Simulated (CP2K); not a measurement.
CP2K run on AlTlF₄ (P4/mmm, 6 atoms in the cell): self-consistent single point

Method: LDA (Pade form), GPW, DZVP-MOLOPT-SR-GTH basis, GTH-PADE potentials (GTH_POTENTIALS) run with CP2K.

The input file:

```
&GLOBAL
  PROJECT run
  RUN_TYPE ENERGY_FORCE
  PRINT_LEVEL LOW
&END GLOBAL
&FORCE_EVAL
  METHOD Quickstep
  STRESS_TENSOR ANALYTICAL
  &DFT
    BASIS_SET_FILE_NAME BASIS_MOLOPT
    POTENTIAL_FILE_NAME GTH_POTENTIALS
    &QS
      METHOD GPW
      EPS_DEFAULT 1E-10
    &END QS
    &MGRID
      CUTOFF 550
      REL_CUTOFF 50
      NGRIDS 5
    &END MGRID
    &SCF
      SCF_GUESS ATOMIC
      EPS_SCF 1E-6
      MAX_SCF 100
      ADDED_MOS 8
      &DIAGONALIZATION
        ALGORITHM STANDARD
      &END DIAGONALIZATION
      &MIXING
        METHOD BROYDEN_MIXING
        ALPHA 0.3
        NBUFFER 8
        BETA 1.5
      &END MIXING
    &END SCF
    &KPOINTS
      SCHEME MONKHORST-PACK 9 9 5
    &END KPOINTS
    &XC
      &XC_FUNCTIONAL PADE
      &END XC_FUNCTIONAL
    &END XC
    &PRINT
      &MO
        EIGENVALUES T
        OCCUPATION_NUMBERS T
        NDIGITS 8
        FILENAME mo
        &EACH
          QS_SCF 0
        &END EACH
        ADD_LAST NUMERIC
      &END MO
      &MULLIKEN OFF
      &END MULLIKEN
    &END PRINT
  &END DFT
  &SUBSYS
    &CELL
      A 3.63601000 0.00000000 0.00000000
      B 0.00000000 3.63601000 0.00000000
      C 0.00000000 0.00000000 6.30565000
      PERIODIC XYZ
    &END CELL
    &COORD
      Al       0.00000000     0.00000000     0.00000000
      Tl       1.81800500     1.81800500     3.15282500
      F        0.00000000     0.00000000     4.53117703
      F        0.00000000     0.00000000     1.77447297
      F        1.81800500     0.00000000     0.00000000
      F        0.00000000     1.81800500     0.00000000
    &END COORD
    &KIND Al
      BASIS_SET DZVP-MOLOPT-SR-GTH-q3
      POTENTIAL GTH-PADE-q3
    &END KIND
    &KIND Tl
      BASIS_SET DZVP-MOLOPT-SR-GTH-q13
      POTENTIAL GTH-PADE-q13
    &END KIND
    &KIND F
      BASIS_SET DZVP-MOLOPT-SR-GTH-q7
      POTENTIAL GTH-PADE-q7
    &END KIND
  &END SUBSYS
  &PRINT
    &FORCES ON
    &END FORCES
    &STRESS_TENSOR ON
    &END STRESS_TENSOR
  &END PRINT
&END FORCE_EVAL
```

Log, with long lists cut:

```
 GLOBAL| Method name                                                        CP2K
 GLOBAL| Project name                                                        run
 GLOBAL| Run type                                                   ENERGY_FORCE

 TOTAL NUMBERS AND MAXIMUM NUMBERS

  Total number of            - Atomic kinds:                                   3
                             - Atoms:                                          6
                             - Shell sets:                                     6
                             - Shells:                                        32
                             - Primitive Cartesian functions:                 30
                             - Cartesian basis functions:                    100
                             - Spherical basis functions:                     90

  Maximum angular momentum of- Orbital basis functions:                        3
                             - Local part of the GTH pseudopotential:          2
                             - Non-local part of the GTH pseudopotential:      4

 SCF PARAMETERS         Density guess:                                    ATOMIC
                        max_scf:                                             100
                        max_diis:                                              4
                        eps_scf:                                        1.00E-06
                        eps_diis:                                       1.00E-01
                        eps_eigval:                                     1.00E-05
                        level_shift [a.u.]:                             0.000000
                        added MOs                                         8    0
                        Mixing method:                            BROYDEN_MIXING
                                                charge density mixing in g-space
                        No outer SCF

 Extrapolation method: initial_guess

 Number of electrons:                                                         44
 Number of occupied orbitals:                                                 22
 Number of molecular orbitals:                                                30

 Number of orbital functions:                                                 90
 Number of independent orbital functions:                                     90

 SCF WAVEFUNCTION OPTIMIZATION

  Step     Update method      Time    Convergence         Total energy    Change
     1 NoMix/Diag. 0.30E+00      -     1.42108163      -149.1861328273 -1.49E+02
     2 Broy./Diag. 0.30E+00      -     0.03718364      -144.8180965040  4.37E+00
     3 Broy./Diag. 0.30E+00      -     0.06140047      -147.7555536670 -2.94E+00
     4 Broy./Diag. 0.30E+00      -     0.04421521      -149.3547607237 -1.60E+00
     5 Broy./Diag. 0.30E+00      -     0.03850665      -149.0419558360  3.13E-01
     6 Broy./Diag. 0.30E+00      -     0.02006663      -149.2462111254 -2.04E-01
     7 Broy./Diag. 0.30E+00      -     0.01957874      -149.2275162918  1.87E-02
   [... 7 lines left out ...]
    15 Broy./Diag. 0.30E+00      -     0.00013675      -149.2587281978  1.16E-03
    16 Broy./Diag. 0.30E+00      -     0.00001359      -149.2585576101  1.71E-04
    17 Broy./Diag. 0.30E+00      -     0.00000844      -149.2585114175  4.62E-05
    18 Broy./Diag. 0.30E+00      -     0.00000400      -149.2584686879  4.27E-05
    19 Broy./Diag. 0.30E+00      -     0.00000099      -149.2584756352 -6.95E-06

  *** SCF run converged in    19 steps ***

  Electronic density on regular grids:        -43.9999999984        0.0000000016
  Core density on regular grids:               43.9999999974       -0.0000000026
  Total charge density on r-space grids:       -0.0000000010
  Total charge density g-space grids:          -0.0000000010

  Overlap energy of the core charge distribution:               0.00000000041514
  Self energy of the core charge distribution:               -345.33951676957099
  Core Hamiltonian energy:                                     98.63769069644181
  Hartree energy:                                             123.23607642395274
  Exchange-correlation energy:                                -25.79272598644106

  Total energy:                                              -149.25847563520239

 ENERGY| Total FORCE_EVAL ( QS ) energy [hartree]           -149.258441337676459

 FORCES| Atomic forces [hartree/bohr]
 FORCES|   Atom     x               y               z               |f|
 FORCES|      1  2.50199104E-11  2.50323678E-11  1.20819919E-11   3.73977257E-11
 FORCES|      2  1.92764828E-10  1.92727835E-10 -2.05305096E-10   3.41251344E-10
 FORCES|      3  6.45568386E-10  6.45594271E-10  2.55270970E-03   2.55270970E-03
 FORCES|      4  6.45699092E-10  6.45725355E-10 -2.55270970E-03   2.55270970E-03
 FORCES|      5 -1.12556788E-09  9.26993757E-10  6.91543438E-10   1.61383171E-09
 FORCES|      6  9.27196508E-10 -1.12562857E-09  6.91533617E-10   1.61398630E-09
 FORCES| Sum     1.31068085E-09  1.31044502E-09  1.19108064E-09
 FORCES| Total atomic force                                       2.20313947E-09

 STRESS| Analytical stress tensor [bar]
 STRESS|                        x                   y                   z
 STRESS|      x       -2.76651393649E+04  -1.72932605129E-04   3.52196839456E-05
 STRESS|      y       -1.72932605129E-04  -2.76651711831E+04   3.52168124795E-05
 STRESS|      z        3.52196839456E-05   3.52168124795E-05  -3.08879711854E+04
 STRESS| 1/3 Trace                                            -2.87394272445E+04
```

The run converged in 19 iterations.

The starting cell comes from a database of computed structures (which also holds hypothetical and non-ambient phases and stackings), without a prior relaxation at this level. Values carry the incompleteness of an atom-centred basis.

Cost on one core of a shared machine: roughly 40 s.
